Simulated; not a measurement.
# Pressure series in Mn3SnC

Start from Mn$_{3}$SnC in the anti-perovskite structure (space group Pm-3m, No. 221; a = 3.8404 Å; ferromagnetic; a cell from a computed database, its experimental status unchecked).

Cell and atoms are relaxed at each pressure.

Calculations: PBEsol/PAW, without spin-orbit coupling.

| pressure (GPa) | volume per atom (Å³/atom) |
|---|---|
| -2 | 11.424 |
| -1 | 11.375 |
| 0 | 11.328 |
| 0.7 | 11.295 |
| 1.5 | ? |
| 3 | 11.191 |
| 5 | 11.104 |
| 7.5 | 11.001 |
| 10 | 10.904 |

Task: Fit the third-order Birch–Murnaghan form P(V) = (3B₀/2)[(V₀/V)^(7/3) − (V₀/V)^(5/3)]·[1 + (3/4)(B₀′ − 4)((V₀/V)^(2/3) − 1)] (squares taken in P) to the rows shown and predict the withheld row.

Result: Least squares on the printed values gives V₀ = 11.328 Å³/atom, B₀ = 240 GPa, B₀′ = 4.7; this predicts 11.258 Å³/atom, and the run gives 11.258 Å³/atom, in agreement.

Other magnetic orders, which the real material may have, were not ruled out. Load acts through the strain it causes; cell and atoms are relaxed under it. Stability against distortions was not tested. No other phases were tried under pressure.
